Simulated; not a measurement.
Defect: interstitial H in zinc-blende AlN, charge state +1. The step: a direct jump of one H atom; the atom moves 1.20 Å along (-0.19, 0.00, 0.19) of the unit cell; the moving atom starts with neighbours 3 Al at 2.02; N at 1.05 Å and ends with 3 Al at 2.02; N at 1.05 Å. DFT values are from the program (plane-wave PAW, 420 eV unless said) in a cell of 64 host sites, spin-restricted, static, with no finite-size correction. The host's phase is taken as given; its stability against other phases was not computed. The charge state is imposed; whether it is stable for some Fermi level was not computed. Sites that were not tried may lie lower. For the PBE band: the saddle point's order was not checked, and it lies on a symmetry element of the cell, where a band can be held.

```csv
Level,Forward barrier (eV),Cost of the band or of the saddle's single point
"CHGNet universal potential (has no charge state), its own band",0.45,-
"PBE, the Γ point alone, band relaxed",0.70,around 2.6 core-minutes (rough)
"PBE, a 2×2×2 k-point mesh shifted by half a step, same geometries",0.69,roughly 40 core-seconds
"r2SCAN at 500 eV, the Γ point alone, same geometries",(withheld),roughly 30 core-seconds
```

Problem. Fill in the missing entries.

Solution. 
- r2SCAN at 500 eV, the Γ point alone, same geometries, Forward barrier (eV): 0.80

The program is a code for electronic structure.
